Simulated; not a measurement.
Take an 8-atom supercell of C in the diamond structure (space group Fd-3m, No. 227; a = 3.560 Å) at its relaxed geometry as the base.

The values are results of r2SCAN (PAW, no SOC), earlier PAW set, not measurements.

One neutral defect a cell, atoms relaxed at fixed cell.

One change was made to it. Results:

The pressure goes from zero to 63.3 GPa; the largest displacement of a host atom from its site in the perfect cell amounts to 0.07 Å.

### Question
Which change produced these results?
A. Li interstitial (started 1.45 Å from the nearest host atom)
B. C interstitial (started 1.45 Å from the nearest host atom)
C. C vacancy

### Answer
A, Li interstitial (started 1.45 Å from the nearest host atom). For comparison, the pressure in the other runs: C interstitial (started 1.45 Å from the nearest host atom) gives 120.0 GPa; C vacancy gives -0.6 GPa.

Other magnetic orders, which the real material may have, were not ruled out. In so small a cell the defect repeats every few ångströms: this is an ordered compound, not a dilute defect. A case with no gap was solved on a k-mesh chosen for an insulator, which is coarse for it. Seeded moments were not kept for the Li interstitial and the C vacancy. The C interstitial ended with antiparallel moments that cancel over the cell.
